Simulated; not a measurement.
Starting structure for C on the 1x1 (111) surface of fcc Pt, one in a 2x1 cell, started at the site 'bridge Pt-Pt (span 2.8 Å)'.

```xyz
9
Lattice="5.6144 0.0000 0.0000 -1.4036 2.4311 0.0000 0.0000 0.0000 26.0000" Properties=species:S:1:pos:R:3 pbc="T T T"
Pt     0.0000     1.6207     9.5649
Pt     2.8072     1.6207     9.5649
Pt     1.4036     0.8104    11.8668
Pt     4.2108     0.8104    11.8668
Pt     0.0000     0.0000    14.1332
Pt     2.8072     0.0000    14.1332
Pt     0.0000     1.6207    16.4351
Pt     2.8072     1.6207    16.4351
C      0.7018     0.4052    18.0951
```

Computed with PBE (plane waves to 420 eV, PAW).

Slab: 9 atoms, 6.9 Å thick at the start under the adsorbate (thin: gaps and levels are the slab's own); k 6x12x1, smearing 0.1 eV, dipole-corrected; 4 atoms held, the rest relaxed; start symmetry kept, larger cells not searched; no spin, no spin-orbit, no U, no dispersion correction. Held atoms (counted from 1): 1, 2, 3, 4.

Which atoms move most when this structure relaxes, how far, and what energy is gained?

the energy falls by 1.89 eV. At the end it is bonded to 3 Pt. In PBE it is, or lies within 0.03 eV of, the lowest of the starts that converged. Moves over a fifth of the largest (Å, atoms counted from 1):

| atom | Δx | Δy | Δz |
|---|---|---|---|
| C9 | 0.73 | 0.42 | -0.45 |
| Pt7 | -0.12 | -0.07 | 0.23 |

Path of the relaxation:

```json
[
 {"step": "1", "E − E_final (eV)": "1.894", "largest force component (eV/Å)": "3.337"},
 {"step": "2", "E − E_final (eV)": "1.251", "largest force component (eV/Å)": "1.651"},
 {"step": "3", "E − E_final (eV)": "1.137", "largest force component (eV/Å)": "1.064"},
 {"step": "4", "E − E_final (eV)": "0.998", "largest force component (eV/Å)": "0.729"},
 {"step": "6", "E − E_final (eV)": "0.114", "largest force component (eV/Å)": "0.883"},
 {"step": "8", "E − E_final (eV)": "0.013", "largest force component (eV/Å)": "0.361"},
 {"step": "9", "E − E_final (eV)": "0.001", "largest force component (eV/Å)": "0.104"},
 {"step": "10", "E − E_final (eV)": "0.000", "largest force component (eV/Å)": "0.006"}
]
```
